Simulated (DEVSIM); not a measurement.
abrupt InP p-n junction

Device: abrupt InP p-n junction, at 350 K.

```
layer (left to right)  material  thickness (μm)  Nd (cm⁻³)  Na (cm⁻³)  τn (s)  τp (s)
---------------------  --------  --------------  ---------  ---------  ------  ------
1                           InP            16.0          -     5.7e15    8e-8    8e-8
2                           InP           0.600     5.6e16          -    8e-8    8e-8
```

Left contact: ohmic. Right contact: ohmic. Voltage is applied to the left contact. Recombination: SRH at mid-gap, Auger. Mobility is constant in doping.

This is a model device: material constants are rounded textbook-type values typed into the input, and sizes, dopings and lifetimes were drawn at random. Values at 300 K; Nc and Nv go as T^1.5, mobilities as T to minus their exponent, the gap by Varshni's rule with the affinity fixed.

| parameter | InP |
|---|---|
| gap (eV) | 1.344 |
| affinity (eV) | 4.38 |
| permittivity | 12.5 |
| Nc (cm⁻³) | 5.7e17 |
| Nv (cm⁻³) | 1.1e19 |
| μn (cm²/Vs) | 5200 |
| μp (cm²/Vs) | 170 |
| T exponent of μn | 2 |
| T exponent of μp | 2 |
| Cn (cm⁶/s) | 9e-31 |
| Cp (cm⁶/s) | 9e-31 |
| Varshni α (eV/K) | 0.000363 |
| Varshni β (K) | 162 |

Simulated with DEVSIM: 1D drift-diffusion, Boltzmann statistics, complete ionisation; no tunnelling, impact ionisation, image-force lowering or self-heating.

| Item | Value |
|---|---|
| Potential step across the device at zero bias | 1.016 V |
| Largest field in the device at zero bias | 38000 V/cm |
| Dark forward voltage at 1 A/cm² | 0.817 V |
| Dark forward voltage at 100 A/cm² | 1.026 V |

Dark reverse current:

```csv
V (V),J (A/cm²)
-0.20,-7.1e-9
-0.50,-1.4e-8
-1.00,-2.4e-8
-1.50,-3.2e-8
-2.00,-3.9e-8
-3.00,-5.2e-8
-4.00,-6.3e-8
-5.00,-7.2e-8
-6.50,-8.5e-8
-8.00,-9.7e-8
-10.00,-1.1e-7
```

Dark forward current:

| V (V) | J (A/cm²) |
|---|---|
| 0.05 | 4.6e-9 |
| 0.15 | 3.8e-8 |
| 0.20 | 9.5e-8 |
| 0.30 | 5.8e-7 |
| 0.35 | 1.5e-6 |
| 0.45 | 1.3e-5 |
| 0.50 | 4.8e-5 |
| 0.60 | 0.00092 |
| 0.65 | 0.0045 |
| 0.75 | 0.12 |
| 0.80 | 0.59 |
| 0.90 | 11 |
| 0.95 | 31 |
| 1.05 | 140 |
| 1.10 | 230 |
| 1.20 | 530 |
| 1.25 | 740 |
| 1.35 | 1300 |
| 1.40 | 1600 |
| 1.50 | 2300 |
